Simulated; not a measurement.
**Cubic perovskite CsPbF₃**

Level of theory: PBEsol+SOC (PAW).

Run with plane-wave cutoff 520 eV, 8×8×8 k mesh, Fermi–Dirac smearing 0.01 eV, PAW data made under PBE.

Cell (measured lattice):

Space group Pm-3m (No. 221); a = b = c = 4.775 Å, α = β = γ = 90.00°

```
atom  site  symmetry       x       y       z
----  ----  --------  ------  ------  ------
Cs      1b      m-3m  0.5000  0.5000  0.5000
F       3d    4/mm.m  0.0000  0.0000  0.5000
Pb      1a      m-3m  0.0000  0.0000  0.0000
```

For cubic perovskite CsPbF₃, the band gap is 1.44 eV (direct) and the direct gap at Γ comes out as 8.08 eV.

Note: cell and atoms aren't relaxed at this level (pressure 1.1 GPa).

Computed values are for the static lattice.

Computing time: around 2.1 core-minutes (rough).
